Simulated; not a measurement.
Partial pair distribution functions of a relaxed model of amorphous B$_{40}$C$_{8}$H$_{24}$, broadened by 0.06 Å; density 1.45 g/cm³. These are PBE, scalar-relativistic without spin-orbit coupling (plane waves to 420 eV, PAW) values and carry that method's errors.

It comes from a melt-quench run on a machine-learned potential (CHGNet), relaxed afterwards by DFT. The hot cell started wider than the set density and was brought back towards it in steps. It is the lowest in DFT energy of 2 quenches. It is a model cell: composition and starting density were chosen by hand, and all elements were melted together. No dispersion term was used. Its density started from a set value of 1.45 and ended at 1.45 g/cm³. Cooling (nominally 880 K/ps over its main leg) ran many orders faster than in experiment, which tends to leave more defects and strain. One small periodic cell is one sample of the glass; other quenches scatter about these values. The volume was held where the preparation left it, at a PBE pressure of -1.5 GPa (tension). Stress components on the final sampling reach 2.4 GPa. On a 2×2×2 Γ-centred mesh force components of up to 0.16 eV/Å stay, since the relaxation ran on one k-point at (1/4, 1/4, 1/4).

```
r (Å)  g B-B  g B-C  g C-C  g H-H
-----  -----  -----  -----  -----
1.20    0.00   0.00   0.00   0.00
1.30    0.00   0.00   0.50   0.00
1.40    0.00   0.17   4.53   0.00
1.50    0.09   2.64   2.56   0.00
1.60    1.26   6.84   0.09   0.01
1.70    4.77   4.13   0.00   0.38
1.80    5.99   1.01   0.00   1.16
1.90    2.83   0.10   0.00   1.12
2.00    1.30   0.00   0.00   1.19
2.10    0.46   0.00   0.00   1.25
2.20    0.20   0.00   0.00   0.42
2.30    0.23   0.07   0.00   1.04
2.40    0.22   0.36   0.00   1.86
2.50    0.46   0.43   0.00   1.30
2.60    0.76   0.41   0.00   1.44
2.70    0.79   1.20   0.00   1.71
2.80    1.32   2.41   0.37   0.86
2.90    1.66   2.61   2.27   0.93
3.00    1.78   1.79   1.93   1.36
3.10    1.75   1.04   0.77   1.21
3.20    1.74   1.19   0.04   1.13
3.30    1.43   1.17   0.00   1.30
3.40    1.14   1.13   0.00   0.91
3.50    0.85   0.88   0.00   0.84
3.60    0.76   0.84   0.12   0.71
3.70    0.66   0.82   1.09   0.77
3.80    0.58   0.72   1.61   0.79
3.90    0.68   0.83   0.65   0.84
4.00    0.68   1.13   0.83   0.91
4.10    1.03   1.36   1.53   1.18
4.20    1.01   1.33   2.00   1.12
4.30    1.06   1.45   2.55   0.93
```

Within 2.08 Å each B has 4.25 B neighbours on average.
